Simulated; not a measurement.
An input (PBE (plane waves to 420 eV, PAW, no spin-orbit coupling)):

Input:
```yaml
crystal:
  lattice:
    - [2.404412604, 1.3881882642, 4.3746159298]
    - [-2.404412604, 1.3881882642, 4.3746159298]
    - [0, -2.7763765283, 4.3746159298]
  atoms:
    - { symbol: Al, position: [0.647851992, 0.647851992, 0.647851992] }
    - { symbol: Al, position: [0.147851992, 0.147851992, 0.147851992] }
    - { symbol: Al, position: [0.352148008, 0.352148008, 0.352148008] }
    - { symbol: Al, position: [0.852148008, 0.852148008, 0.852148008] }
    - { symbol: O, position: [0.75, 0.4438264142, 0.0561735858] }
    - { symbol: O, position: [0.0561735858, 0.75, 0.4438264142] }
    - { symbol: O, position: [0.25, 0.5561735858, 0.9438264142] }
    - { symbol: O, position: [0.5561735858, 0.9438264142, 0.25] }
    - { symbol: O, position: [0.9438264142, 0.25, 0.5561735858] }
    - { symbol: O, position: [0.4438264142, 0.0561735858, 0.75] }
basis: { ecutwfc: 420, ecutrho_ratio: 4, xc_grid: 2, fft_grid_basis: typed }
kpoints: { mp_grid: { grid: [8, 8, 8] } }
hamiltonian:
  xc: pbe
  dispersion: none
  pseudopotentials: { kind: paw }
scf: { occupations: { method: fermi_dirac, width: 0.05 } }
relax: { f_tol: 0.01, max_steps: 60, cell: { stress_tol: 0.02, p_target: 0.9 } }
output: { forces: true, stress: true }
checkpoint: { write: state.ck, write_every: 1000 }
```

Question: Which symmetry and how many k-points will the program report, and about how many plane waves at Γ?

Answer: Space group R-3c (ITA 167) with 12 operations, k-points 65 of 512, and 1707 plane waves at Γ.

Load acts through the strain it causes; cell and atoms are relaxed under it. Whether these cells are dynamically stable was not tested. The input's cell is Al$_{2}$O$_{3}$ in the corundum structure (space group R-3c, No. 167) as relaxed at zero pressure, and the plane waves are counted for it; the run then relaxes it towards a pressure of 0.9 GPa.
